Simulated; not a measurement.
A structure of ZrS2 on ZrS2 (ZrS2 octahedral (1T); facing S atop S, which symmetry holds and which is mostly a maximum against sliding) off equilibrium:

```yaml
crystal:
  lattice:
    - [3.64892, 0.00000, 0.00000]
    - [-1.82446, 3.16006, 0.00000]
    - [0.00000, 0.00000, 26.90000]
  atoms:
    - { symbol: S, position: [0.66667, 0.33333, 0.33457] }
    - { symbol: Zr, position: [0.00000, 0.00000, 0.38848] }
    - { symbol: S, position: [0.33333, 0.66667, 0.44238] }
    - { symbol: S, position: [0.33333, 0.66667, 0.55762] }
    - { symbol: Zr, position: [0.00000, 0.00000, 0.61152] }
    - { symbol: S, position: [0.66667, 0.33333, 0.66543] }
```

Level of theory: PBE+D3(BJ) (plane waves to 420 eV, PAW). Spin–orbit coupling is left out. Its k-point mesh 9×9×1, Fermi–Dirac width 0.01 eV. A dipole correction is on.

Problem. What forces act on the atoms (eV/Å, in the order given)?

Solution. 
```json
[
 {"atom": "S1", "Fx": "0.000", "Fy": "0.000", "Fz": "-0.091"},
 {"atom": "Zr2", "Fx": "0.000", "Fy": "0.000", "Fz": "0.036"},
 {"atom": "S3", "Fx": "0.000", "Fy": "0.000", "Fz": "-0.112"},
 {"atom": "S4", "Fx": "0.000", "Fy": "0.000", "Fz": "0.111"},
 {"atom": "Zr5", "Fx": "0.000", "Fy": "0.000", "Fz": "-0.035"},
 {"atom": "S6", "Fx": "0.000", "Fy": "0.000", "Fz": "0.090"}
]
```
